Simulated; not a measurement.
A computed series for Li: response to strain

The reference is Li in the bcc (W type) structure (space group Im-3m, No. 229; a = 3.477 Å; relaxed with 0.1 eV smearing). Axes: x, y, z lie along the cube axes.

Strains are applied to the cell and any free atomic positions relax; under biaxial strain the out-of-plane vector relaxes too.

All numbers come from an electronic-structure code, r2SCAN, PAW, cutoff 500 eV, no spin-orbit coupling.

Notes on the quantities. pressure: mean of the normal stresses, compression positive; energy relative to the base: free energy F.

```json
[
 {"case": "base", "pressure": "0.0 GPa", "space group": "Im-3m (No. 229)", "volume per atom": "21.03 Å³", "energy relative to the base": "0 meV/atom"},
 {"case": "biaxial strain −1.28 %, plane normal [001], relaxed out of plane", "pressure": "0.0 GPa", "space group": "I4/mmm (No. 139)", "volume per atom": "…", "energy relative to the base": "+0.1 meV/atom"},
 {"case": "isotropic strain −0.91 %", "pressure": "…", "space group": "Im-3m (No. 229)", "volume per atom": "20.46 Å³", "energy relative to the base": "…"},
 {"case": "uniaxial strain ε_xx = +1.25 %", "pressure": "…", "space group": "I4/mmm (No. 139)", "volume per atom": "21.29 Å³", "energy relative to the base": "+0.1 meV/atom"},
 {"case": "uniaxial strain ε_yy = +0.69 %", "pressure": "-0.1 GPa", "space group": "I4/mmm (No. 139)", "volume per atom": "21.17 Å³", "energy relative to the base": "0.0 meV/atom"},
 {"case": "tensor shear ε_xy = +0.42 %", "pressure": "0.0 GPa", "space group": "Fmmm (No. 69)", "volume per atom": "21.03 Å³", "energy relative to the base": "0.0 meV/atom"}
]
```

### Question
Some entries are withheld; estimate them.

### Answer

- biaxial strain −1.28 %, plane normal [001], relaxed out of plane, volume per atom: 20.99 Å³
- isotropic strain −0.91 %, pressure: 0.4 GPa
- isotropic strain −0.91 %, energy relative to the base: +0.7 meV/atom
- uniaxial strain ε_xx = +1.25 %, pressure: -0.2 GPa

Stability against distortions was not tested.
